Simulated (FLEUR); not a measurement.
Input and output of a self-consistent single point for LiCa₆Ge (Fm-3m, 8 atoms in the cell) (FLEUR).

Method of the run: FLEUR with PBEsol, all-electron FLAPW (FLEUR), scalar-relativistic valence.

The change in words: lattice scaled by 0.98. Reference geometry:
```yaml
crystal:
  lattice:
    - [0.00000, 5.09675, 5.09675]
    - [5.09675, 0.00000, 5.09675]
    - [5.09675, 5.09675, 0.00000]
  atoms:
    - { symbol: Li, position: [0.50000, 0.50000, 0.50000] }
    - { symbol: Ca, position: [0.50000, 0.00000, 0.00000] }
    - { symbol: Ca, position: [0.50000, 0.00000, 0.50000] }
    - { symbol: Ca, position: [0.00000, 0.50000, 0.50000] }
    - { symbol: Ca, position: [0.00000, 0.50000, 0.00000] }
    - { symbol: Ca, position: [0.50000, 0.50000, 0.00000] }
    - { symbol: Ca, position: [0.00000, 0.00000, 0.50000] }
    - { symbol: Ge, position: [0.00000, 0.00000, 0.00000] }
```

Reference input (self-consistent single point, DFT, PBEsol, all-electron FLAPW (FLEUR), scalar-relativistic valence): Kmax = 3.8 1/bohr; GmaxXC = 11.4 1/bohr; xcFunctional = PBEs; jspins = 1; l_soc = F; mode = gauss; fermiSmearingEnergy = 0.00734986 Htr; mesh (inpgen div1-3) = 4 4 4; inpgen gamma flag = true; Gmax = 11.4 1/bohr; numbands = 0; maxIterBroyd = 99. This run's input differs from it in these lines:

```diff
@@ -3,5 +3,5 @@
 &input film=f /
--0.0000000000 5.0967550000 5.0967550000
-5.0967550000 -0.0000000000 5.0967550000
-5.0967550000 5.0967550000 -0.0000000000
+0.0000000000 4.9948200000 4.9948200000
+4.9948200000 0.0000000000 4.9948200000
+4.9948200000 4.9948200000 -0.0000000000
 1.8897261246
@@ -50,5 +50,5 @@
          <bravaisMatrix>
-            <row-1>    0.0000000000000000     9.6314710741856722     9.6314710741856722</row-1>
-            <row-2>    9.6314710741856722     0.0000000000000000     9.6314710741856722</row-2>
-            <row-3>    9.6314710741856722     9.6314710741856722     0.0000000000000000</row-3>
+            <row-1>    0.0000000000000000     9.4388418416745719     9.4388418416745719</row-1>
+            <row-2>    9.4388418416745719     0.0000000000000000     9.4388418416745719</row-2>
+            <row-3>    9.4388418416745719     9.4388418416745719     0.0000000000000000</row-3>
          </bravaisMatrix>
```

Output (repeated stretches shortened):

```
 Iteration:     1   Distance:       2.72365533 me/bohr^3
 Iteration:     2   Distance:       2.53672430 me/bohr^3
 Iteration:     3   Distance:       1.51014810 me/bohr^3
 Iteration:     4   Distance:       0.69327719 me/bohr^3
 Iteration:     5   Distance:       0.56111862 me/bohr^3
   [... 7 lines left out ...]
 Iteration:    13   Distance:       0.00057149 me/bohr^3
 Iteration:    14   Distance:       0.00005475 me/bohr^3
 Iteration:    15   Distance:       0.00004651 me/bohr^3
 Iteration:    16   Distance:       0.00000397 me/bohr^3
 Run finished successfully
 Stop message:
   Structural relaxation: Done

[file out, last iteration]
             iter=     17
[...]
          total density-effective poten   -9.8505463380E+03
          total charge density-energy d   -2.9170587060E+02
 Updated energy parameters for spin:           1
[...]
 fermi energy and band-weighting factors:
    0.278408

[...]
FERMIE:
          first approx. to ef    (T=0)  :   0.148673 htr   (energy of the highest occ. eigenvalue)
          number of occ. states  (T=0)  :        299
          first approx. to seigv (T=0)  : -46.734791 htr
          sum of weights of occ. states :  37.625000
          sum of semicore charge        :   0.000000 e
          fermi energy=   0.15066 har   work function=  -4.09972 ev
          number of valence electrons=  75.00000
   [... lines left out ...]
          total moment                 =     0.00000
 Direct bandgap for spin            1 :    4.1023092005783579E-003  Htr
 ---->    free energy=                     -6182.3454770509 htr
   [... lines left out ...]
 TOTAL FORCE FOR ATOM TYPE=  1  X=  9.439   Y=  9.439   Z=  9.439
                       FX_TOT= 0.000000 FY_TOT= 0.000000 FZ_TOT= 0.000000
 TOTAL FORCE FOR ATOM TYPE=  2  X=  0.000   Y=  4.719   Z=  4.719
                       FX_TOT= 0.000000 FY_TOT= 0.000000 FZ_TOT= 0.000000
 TOTAL FORCE FOR ATOM TYPE=  3  X=  0.000   Y=  0.000   Z=  0.000
                       FX_TOT= 0.000000 FY_TOT= 0.000000 FZ_TOT= 0.000000
 Structural relaxation: Done
```

The run converged in 16 iterations. FLEUR gives forces in its relaxation mode, with a further iteration, so its stop message speaks of a relaxation. Against the reference run the total energy falls by 2.6 meV/atom.

The starting cell comes from a database of computed structures (which also holds hypothetical and non-ambient phases and stackings), without a prior relaxation at this level. For this run, on top of that: lattice scaled by 0.98. Values depend on the basis (sphere radii, cutoffs, local orbitals), which need not be converged. The log's line on a gap gives a spacing of levels on this mesh, which the program prints for metals too.

Cost on one core of a shared machine: roughly 3 min.
